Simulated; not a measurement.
System: cubic perovskite TlCdF3. Method: r²SCAN+SOC (PAW).

Run with plane-wave cutoff 560 eV, 8×8×8 k mesh, Fermi–Dirac smearing 0.01 eV, PAW data made under PBE.

Cell (relaxed at this level):

```yaml
crystal:
  lattice:
    - [4.40718, 0.00000, 0.00000]
    - [0.00000, 4.40718, 0.00000]
    - [0.00000, 0.00000, 4.40718]
  atoms:
    - { symbol: Tl, position: [0.00000, 0.00000, 0.00000] }
    - { symbol: Cd, position: [0.50000, 0.50000, 0.50000] }
    - { symbol: F, position: [0.50000, 0.00000, 0.50000] }
    - { symbol: F, position: [0.00000, 0.50000, 0.50000] }
    - { symbol: F, position: [0.50000, 0.50000, 0.00000] }
```

Q: Estimate the smallest direct gap on the k points sampled, band gap and direct gap at Γ that the calculation returns.

A: 
smallest direct gap on the k points sampled: 4.52 eV
band gap: 4.11 eV (indirect)
direct gap at Γ: 7.39 eV

Static lattice: no zero-point or thermal effects.
